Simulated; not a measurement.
Start of a relaxation of (GaN)3/(MgO)1 wurtzite (11-20) superlattice on ZnO (MgO held in this type, which need not be the stable form):

```yaml
crystal:
  lattice:
    - [5.68024, 0.00000, 0.00000]
    - [0.00000, 5.29381, 0.00000]
    - [0.00000, 0.00000, 6.38720]
  atoms:
    - { symbol: Ga, position: [0.00000, 0.00000, 0.00000] }
    - { symbol: N, position: [0.00000, 0.37600, 0.00000] }
    - { symbol: Ga, position: [0.66667, 0.50000, 0.00000] }
    - { symbol: N, position: [0.66667, 0.87600, 0.00000] }
    - { symbol: Ga, position: [0.50000, 0.00000, 0.24817] }
    - { symbol: N, position: [0.50000, 0.37600, 0.24817] }
    - { symbol: Ga, position: [0.16667, 0.50000, 0.24817] }
    - { symbol: N, position: [0.16667, 0.87600, 0.24817] }
    - { symbol: Ga, position: [0.00000, 0.00000, 0.49635] }
    - { symbol: N, position: [0.00000, 0.37600, 0.49635] }
    - { symbol: Ga, position: [0.66667, 0.50000, 0.49635] }
    - { symbol: N, position: [0.66667, 0.87600, 0.49635] }
    - { symbol: Mg, position: [0.50000, 0.00000, 0.74817] }
    - { symbol: O, position: [0.50000, 0.37600, 0.74817] }
    - { symbol: Mg, position: [0.16667, 0.50000, 0.74817] }
    - { symbol: O, position: [0.16667, 0.87600, 0.74817] }
```

All values below come from PBE (plane waves to 420 eV, PAW). No spin–orbit coupling. Its k-point mesh 4×5×4, Fermi–Dirac width 0.01 eV.

Held fixed: cell quantities a, b, angles; free forces relaxed under 0.02 eV/Å.

### Question
What does it relax into, and how much energy is released?

### Answer
The energy falls by 0.437 eV, and the end has space group Pmc2_1, which the start had and the run cannot lower.

```yaml
crystal:
  lattice:
    - [5.68024, 0.00000, 0.00000]
    - [0.00000, 5.29381, 0.00000]
    - [0.00000, 0.00000, 6.46298]
  atoms:
    - { symbol: Ga, position: [0.98972, 0.00318, 0.00888] }
    - { symbol: N, position: [0.99531, 0.36972, 0.00385] }
    - { symbol: Ga, position: [0.67695, 0.50318, 0.00888] }
    - { symbol: N, position: [0.67136, 0.86972, 0.00385] }
    - { symbol: Ga, position: [0.50257, 0.99277, 0.24817] }
    - { symbol: N, position: [0.49447, 0.37013, 0.24817] }
    - { symbol: Ga, position: [0.16410, 0.49277, 0.24817] }
    - { symbol: N, position: [0.17219, 0.87013, 0.24817] }
    - { symbol: Ga, position: [0.98972, 0.00318, 0.48747] }
    - { symbol: N, position: [0.99531, 0.36972, 0.49250] }
    - { symbol: Ga, position: [0.67695, 0.50318, 0.48747] }
    - { symbol: N, position: [0.67136, 0.86972, 0.49250] }
    - { symbol: Mg, position: [0.49986, 0.00376, 0.74817] }
    - { symbol: O, position: [0.51135, 0.39155, 0.74817] }
    - { symbol: Mg, position: [0.16681, 0.50376, 0.74817] }
    - { symbol: O, position: [0.15532, 0.89155, 0.74817] }
```
